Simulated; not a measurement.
```xyz
2
Lattice="0.0000 2.8104 2.3572 2.8104 0.0000 2.3572 2.8104 2.8104 0.0000" Properties=species:S:1:pos:R:3 pbc="T T T"
Zn     0.0000     0.0000     0.0000
S      1.4052     1.4052     1.1786
```

Calculation: r2SCAN with spin-orbit coupling, rigid bands (plane waves, PAW). Condition of this run: uniaxial stress along [001] of 5 GPa (compression positive) (the target of the relaxation). How the cell was made: cell and atoms relaxed with PBEsol, then loaded as said.

Task: Predict the hole conductivity mass (n e² τ/σ) at 300 K, by direction if it differs.

Result: 0.77 (x), 0.77 (y), 0.34 (z) mₑ.

Task: What conductivity effective mass do dilute electrons have at 300 K?

Result: 0.21 mₑ.

Task: And the band gap?

Result: 2.58 eV at this level; semilocal functionals usually fall short of the measured gap.

Rigid bands, one relaxation time for all states, no polarons. Geometry: cell and atoms relaxed with PBEsol.
